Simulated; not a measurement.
Worked calculations on one periodic cell of amorphous B24O36: B24O36, 60 atoms, volume 704.4 Å³, made by a melt-quench on the CHGNet potential and relaxed with DFT. O atoms were pushed apart under 1.9 Å during the dynamics, to hinder bonds among them. It is a model cell: composition and starting density were chosen by hand, and all elements were melted together. Cycles of charging were run to anneal it. Level of theory: PBE-D3(BJ), scalar-relativistic without spin-orbit coupling (plane waves to 420 eV, PAW). Sampling: a 2×2×2 Γ-centred mesh; Fermi-Dirac width 0.02 eV; no spin polarisation. Its volume was relaxed, its shape was held as a cube, and it stands at a mean pressure of 0.0 GPa with stress components up to 1.1 GPa; the relaxation ran on one k-point at (1/4, 1/4, 1/4). Its density went from a set 2.14 to 1.97 g/cm³. The cell is small and was quenched far faster than a real film, so it is one sample of the glass.

Task: Count formal charges (B +3, O -2). What does the count lead one to expect at the Fermi level, and what does the calculation give?

Result: 24 × (+3) + 36 × (-2) = 0. The charges balance, so the anion-derived valence states can be full and a gap can open. On this mesh the highest filled and lowest empty level lie 5.94 eV apart, the PBE gap of this cell.

Four energies for an added electron at PBE on one k-point at (1/4, 1/4, 1/4) (charged cells in a uniform background, spin-polarised): neutral at the neutral geometry -24225.099 eV; charged at the neutral geometry -24218.450 eV; charged and relaxed -24219.172 eV; neutral at the charged geometry -24223.342 eV.

Task: Find the two relaxation energies and their sum, the reorganisation energy.

Result: On charging: -24218.450 − (-24219.172) = 0.722 eV. On discharging: -24223.342 − (-24225.099) = 1.757 eV. The sum is 2.479 eV. The carrier's level spreads over 6 of the 60 atoms' worth, so it counts as localised, most on one B atom with neighbours O 1.35 Å, O 1.38 Å, O 1.39 Å (neutral geometry). The values are uncorrected: the image energy of a point charge in this cell, 2.84 × 14.40 / (2 × 8.9) = 2.3 eV before screening, is screened by electrons alone at the fixed geometry and by ions too after relaxing, and the carrier can be spread before it relaxes, so the charging term can be off by up to that value times 1/ε∞, which in an oxide of low ε∞ like this one can be as large as the term itself. The discharging term compares two neutral cells, so the image energy touches it only through the relaxed geometry. PBE's self-interaction favours spread-out carriers, so a hybrid can localise more.

The cell was scaled and its atoms relaxed again at each volume (one k-point at (1/4, 1/4, 1/4)): 641.0 Å³, 2.85 GPa; 704.4 Å³, 0.03 GPa; 746.7 Å³, -1.58 GPa.

Task: Estimate the bulk modulus over this range from B = −dP/d ln V.

Result: Between the ends: −(-1.58 − 2.85) / ln(746.7/641.0) = 29 GPa, a mean over the range at 0 K with the atoms relaxed.
